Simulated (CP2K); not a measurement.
CP2K run on the (100) slab of HgTe (cut from a parent of space group no. 154; 6 atoms in the cell): self-consistent single point.

Method: LDA (Pade form), GPW, DZVP-MOLOPT-SR-GTH basis, GTH-PADE potentials (GTH_POTENTIALS) in CP2K.

The change in words: vacuum of 14 angstrom (first run: 14 Å); SURFACE_DIPOLE_CORRECTION: default → T. Reference geometry:
```yaml
crystal:
  lattice:
    - [4.64894, 0.00000, 0.00000]
    - [0.00000, 10.37678, 0.00000]
    - [0.00000, 0.00000, 17.91570]
  atoms:
    - { symbol: Hg, position: [0.59416, 0.00000, 0.42996] }
    - { symbol: Hg, position: [0.59416, 0.66667, 0.57004] }
    - { symbol: Hg, position: [0.06168, 0.33333, 0.50000] }
    - { symbol: Te, position: [0.50686, 0.50000, 0.39072] }
    - { symbol: Te, position: [0.50686, 0.16667, 0.60928] }
    - { symbol: Te, position: [0.23628, 0.83333, 0.50000] }
```

Reference input (self-consistent single point, DFT LDA (Pade form), GPW, DZVP-MOLOPT-SR-GTH basis, GTH-PADE potentials (GTH_POTENTIALS)): CUTOFF = 500 Ry; REL_CUTOFF = 60 Ry; SMEAR/METHOD = FERMI_DIRAC; ELECTRONIC_TEMPERATURE = 232.09 K; KPOINTS/SCHEME = MONKHORST-PACK 3 1 1; XC_FUNCTIONAL = PADE; Hg/BASIS_SET = DZVP-MOLOPT-SR-GTH; Hg/POTENTIAL = GTH-PADE-q12; Te/BASIS_SET = DZVP-MOLOPT-SR-GTH; Te/POTENTIAL = GTH-PADE-q6; METHOD = GPW; EPS_DEFAULT = 1e-10. This run's input differs from it in these lines:

```diff
@@ -11,2 +11,4 @@
     POTENTIAL_FILE_NAME GTH_POTENTIALS
+    SURFACE_DIPOLE_CORRECTION T
+    SURF_DIP_DIR Z
     &QS
@@ -63,3 +65,3 @@
     &CELL
-      ABC 4.64894100 10.37677600 17.91570500
+      ABC 4.64894100 10.37677600 17.91569200
       ALPHA_BETA_GAMMA 90.00000000 90.00000000 90.00000000
```

Output (repeated stretches shortened):

```
 SCF WAVEFUNCTION OPTIMIZATION

  Step     Update method      Time    Convergence         Total energy    Change
     1 NoMix/Diag. 0.30E+00      -     2.00146122      -148.0412745963 -1.48E+02
     2 Broy./Diag. 0.30E+00      -     0.35552951      -149.5411213003 -1.50E+00
     3 Broy./Diag. 0.30E+00      -     0.14508920      -148.9754019487  5.66E-01
     4 Broy./Diag. 0.30E+00      -     0.09588491      -148.5991930796  3.76E-01
     5 Broy./Diag. 0.30E+00      -     0.16686382      -148.3304141155  2.69E-01
     6 Broy./Diag. 0.30E+00      -     0.10948269      -148.1208816855  2.10E-01
   [... 90 lines left out ...]
    97 Broy./Diag. 0.30E+00      -     0.00000321      -147.9565963984  2.43E-07
    98 Broy./Diag. 0.30E+00      -     0.00000262      -147.9565963161  8.24E-08
    99 Broy./Diag. 0.30E+00      -     0.00000828      -147.9565962428  7.33E-08
   100 Broy./Diag. 0.30E+00      -     0.00000236      -147.9565961700  7.28E-08
  Leaving inner SCF loop after reaching   100 steps.

  Total dipole moment perpendicular to
  the slab [electrons-Angstroem]:              -0.0000081178

  Overlap energy of the core charge distribution:               0.00000000732453
  Self energy of the core charge distribution:               -266.78291886569423
   [... lines left out ...]
  Fermi energy:                                                -0.12208363840946
  Total energy:                                              -147.95659616999660
   [... lines left out ...]
 *  /   \                                                                      *
 * [ABORT]                                                                     *
 *  \___/     SCF run NOT converged. To continue the calculation regardless,   *
 *    |             please set the keyword IGNORE_CONVERGENCE_FAILURE.         *
 *  O/|                                                                        *
 * /| |                                                                        *
 * / \                                                            qs_scf.F:702 *
 *******************************************************************************

 ===== Routine Calling Stack =====

            4 scf_env_do_scf
            3 qs_energies
            2 qs_forces
            1 CP2K
Abort(1) on node 0 (rank 0 in comm 0): application called MPI_Abort(MPI_COMM_WORLD, 1) - process 0
```

The run ended unconverged after 100 iterations. 

The starting cell comes from a database of computed structures (which also holds hypothetical and non-ambient phases and stackings), without a prior relaxation at this level. The slab is cut from that crystal, and its faces are unrelaxed. Its lattice was rescaled by up to half a per cent. Values carry the incompleteness of an atom-centred basis.

Cost on one core of a shared machine: roughly 4 min.
